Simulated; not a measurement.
Substrate model: Si(100) 2x1 dimer surface, one row of 4 dimers, 5 layers, bottom layer H-capped and fixed, every top atom capped by H; cell 7.7 x 15.3 Å; two neighbouring H replaced by OH; about 5 Å thick over the host's atoms, 24 atoms held; the lower dihydride is canted and the layers over it are shifted sideways by a few tenths of an Å, alike in all states. Level of theory: PBE-D3(BJ) (plane waves to 420 eV, PAW). Sampling: 2x1x1 k points. Some slab states were started with spin and the others were run without it. Slab thickness, cell and mesh are as stated and are not converged limits. All energies are electronic energies at 0 K, without vibrations. Each state was relaxed from one prepared geometry.

End state of this step: the surface fragment of SiH4 exchanges a second ligand with a neighbouring O-H group. Atoms near the product:

```
atom     x (Å)  y (Å)   z (Å)
------  ------  -----  ------
Si(1)    1.674  4.471   7.599
Si(3)    4.074  4.472   7.599
H(30)    1.140  4.454   9.002
H(31)    4.606  4.458   9.004
Si(32)   1.550  8.320   7.681
Si(34)   4.197  8.320   7.683
O(62)    5.285  8.345   8.976
O(64)    0.461  8.347   8.972
H(65)    2.773  6.908  10.531
Si(a0)  -0.960  7.604   9.415
H(a2)    2.884  6.179  10.384
H(a3)   -0.957  7.579  10.897
H(a4)   -0.959  6.248   8.786
```

Task: What energy does it take to move H2 into the gas, one a cell, with the surface relaxed behind it, and what are its closest contacts before it leaves?

Result: 0.09 eV. Its closest contacts to the rest of the cell: H(a2)...H(31) 2.80 Å, H(a2)...H(30) 2.82 Å, H(65)...O(64) 3.14 Å.
